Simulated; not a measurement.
Start from PbF2 in the fluorite structure (space group Fm-3m, No. 225; a = 6.001 Å). Axes: x, y, z lie along the cube axes.

Method: PBE (PAW, no spin-orbit coupling).

A first run, uniaxial strain ε_xx = +1.40 %, gives secant values C11 ≈ 100 GPa and C12 ≈ 46 GPa from its stress. A second run applies isotropic strain −1.21 %.

**Question.** What does linear elasticity predict for the bulk modulus −ΔP/(ΔV/V₀) in the second run, and what does the run give?

**Answer.** Linear elasticity: (C11 + 2 C12)/3 = 64 GPa. The run gives 74 GPa; any difference comes from nonlinear terms at these strains and numerical noise.

Whether these cells are dynamically stable was not tested.
